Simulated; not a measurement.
An input (r2SCAN/PAW, spin-orbit coupling left out):

Input:
```yaml
crystal:
  lattice:
    - [4.1183829802, -5.8304638009, 0]
    - [4.1183829802, 5.8304638009, 0]
    - [0, 0, 4.1197591808]
  atoms:
    - { symbol: Se, position: [0.7366722087, 0.7366722087, 0] }
    - { symbol: Se, position: [0.2559331816, 0.7440668184, 0.5] }
    - { symbol: Se, position: [0.7440668184, 0.2559331816, 0.5] }
    - { symbol: Se, position: [0.2633277913, 0.2633277913, 0] }
    - { symbol: Ca, position: [0, 0.5, 0] }
    - { symbol: Mg, position: [0.5, 0.5, 0.5] }
    - { symbol: Ca, position: [0, 0, 0.5] }
    - { symbol: Ca, position: [0.5, 0, 0] }
basis: { ecutwfc: 500, ecutrho_ratio: 4, xc_grid: 4, fft_grid_basis: typed }
kpoints: { mp_grid: { grid: [5, 5, 8] } }
hamiltonian:
  xc: r2scan
  dispersion: none
  pseudopotentials: { kind: paw }
scf: { occupations: { method: fermi_dirac, width: 0.05 }, convergence: { dr2_threshold: 0.0000000008 } }
output: { forces: true, stress: true }
checkpoint: { write: state.ck, write_every: 1000 }
```

### Question
Which symmetry and how many k-points will the program report, and about how many plane waves at Γ?

### Answer
Space group Cmmm (ITA 65) with 8 operations, k-points 45 of 200, and 4997 plane waves at Γ.

These are small ordered cells, not random alloys; other orderings at the same x differ. Whether these cells are dynamically stable was not tested. The cell was made from MgSe by this change: x(Ca) = 0.75, 8 atoms, Cmmm.
